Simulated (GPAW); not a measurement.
Band structure of Rb₂S (Fm-3m, 3 atoms in the cell).

```xyz
3
Lattice="0.0000 3.8222 3.8222 3.8222 0.0000 3.8222 3.8222 3.8222 0.0000" Properties=species:S:1:pos:R:3 pbc="T T T"
Rb     5.7332     5.7332     5.7332
Rb     1.9111     1.9111     1.9111
S      0.0000     0.0000     0.0000
```

Method of the run: PBEsol, GPAW PAW datasets PBEsol (made by gpaw-setup) (plane waves; GPAW 25.7.0).

Settings: mode = pw; ecut = 600 eV; xc = PBEsol; kpts = 5 5 5; mesh shift (steps) = 0 0 0; occupations.name = fermi-dirac; occupations.width = 0.05 eV; nbands = -4; convergence.density = 1e-05 e/electron; convergence.energy = 1e-05 eV/electron; convergence.bands = -2; symmetry.symmorphic = false; symmetry.tolerance = 0.0005; maxiter = 150.

The starting cell comes from a database of computed structures (which also holds hypothetical and non-ambient phases and stackings), without a prior relaxation at this level. Its lattice was rescaled by a random factor within 2.5 % of one.

Task: Predict the gap along the standard path and the places of the band edges.

Result: The gap along the path is 2.02 eV, from X to Γ; the smallest direct gap on it is 2.46 eV.

Levels in eV from the top of the valence band on the SCF mesh, bands 9 to 16:
```
point      9     10     11     12    13    14    15    16
-----  -----  -----  -----  -----  ----  ----  ----  ----
Γ      -9.65  -0.41  -0.41  -0.41  2.06  4.67  4.67  6.81
X      -9.04  -0.82   0.04   0.04  3.21  4.80  5.83  5.96
W      -9.02  -0.38  -0.38   0.03  3.35  5.20  5.20  6.30
K      -9.02  -0.58  -0.14  -0.02  3.35  4.98  5.76  6.14
L      -9.02  -0.50  -0.16  -0.16  4.16  4.92  5.40  5.40
U      -9.02  -0.58  -0.14  -0.02  3.35  4.98  5.76  6.14
```
